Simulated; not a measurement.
# K₂PtCl₆ (model structure, from the K2PtCl6 type, Fm-3m, No. 225): properties by level of theory

```tsv
level (code)	lattice parameter a (Å)	band gap (eV)
LDA	[?]	[?]
PBEsol	[?]	1.69
r²SCAN	[?]	2.05
r²SCAN+rVV10	[?]	1.95
```

**Question.** Complete the blanks.

**Answer.** 
- LDA, lattice parameter a (Å): 9.430
- LDA, band gap (eV): 1.46
- PBEsol, lattice parameter a (Å): 9.723
- r²SCAN, lattice parameter a (Å): 9.798
- r²SCAN+rVV10, lattice parameter a (Å): 9.661

Computed values are for a static lattice. Levels without +SOC have no spin–orbit coupling; where heavier elements are present it shifts gaps, mostly down, and can invert bands.  Each level is taken at its own relaxed cell. Cutoffs differ between the levels. The program's density-functional and Hartree–Fock values are scalar-relativistic unless marked +SOC, with PAW data made under PBE.

The program's density-functional and Hartree–Fock values are scalar-relativistic unless marked +SOC, with PAW data made under PBE.

Static lattice: no zero-point or thermal effects.

A model structure was made by putting elements into a prototype or built by hand; it is no filed structure, need not be a known phase, and can be a saddle point held by its symmetry.
